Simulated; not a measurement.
Take BaTe in the rock salt structure (space group Fm-3m, No. 225; a = 7.064 Å) as the base. Axes: x, y, z lie along the cube axes.

The values are results of PBE (plane waves to 420 eV, PAW, scalar-relativistic without spin-orbit coupling), not measurements.

Base values:

| Property | Value |
|---|---|
| Valence-band top at Γ | 0.00, 0.00, 0.00 eV |
| Band gap | 1.66 eV |
| Volume per atom | 44.07 Å³ |

It is then changed as follows: biaxial strain −1.67 %, plane normal [111], relaxed out of plane (Cartesian); in-plane vectors clamped, the third vector and the atoms free.

### Question
Predict the new valence-band top at Γ, band gap and volume per atom.

### Answer
The valence-band top at Γ (three highest levels, from the VBM) becomes 0.00, 0.00, -0.11 eV (base: 0.00, 0.00, 0.00 eV); the band gap falls by 0.08 eV, from 1.66 eV to 1.58 eV; the volume per atom drops by 0.78 Å³ to 43.29 Å³.

Spin-orbit coupling, missing from the scalar runs, can matter with Te. Whether these cells are dynamically stable was not tested.

The program is an electronic-structure code.
